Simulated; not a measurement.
System: ZrO2 (Pca2₁, No. 29). Method: r²SCAN-D4 (plane waves, PAW).

Numerical settings: plane-wave cutoff 500 eV, 8×8×8 k mesh, gaussian smearing 0.02 eV, scalar-relativistic PAW data made under PBE.

Cell (relaxed at this level):

```
ZrO2
1.0
    5.27460     0.00000     0.00000
    0.00000     5.06342     0.00000
    0.00000     0.00000     5.08703
Zr O
4 8
Direct
  0.03054   0.73330   0.74824
  0.96946   0.26670   0.24824
  0.46946   0.73330   0.24824
  0.53054   0.26670   0.74824
  0.23051   0.46290   0.49964
  0.76949   0.53710   0.99964
  0.26949   0.46290   0.99964
  0.73051   0.53710   0.49964
  0.36656   0.93121   0.60813
  0.63344   0.06879   0.10813
  0.13344   0.93121   0.10813
  0.86656   0.06879   0.60813
```

Task: Predict the band gap.

Result: 
- band gap = 4.42 eV (on the SCF k mesh)

Spin–orbit coupling is not included.

Static lattice: no zero-point or thermal effects.

The result took about 16 core-minutes (a rough figure).

The program is an electronic-structure code.
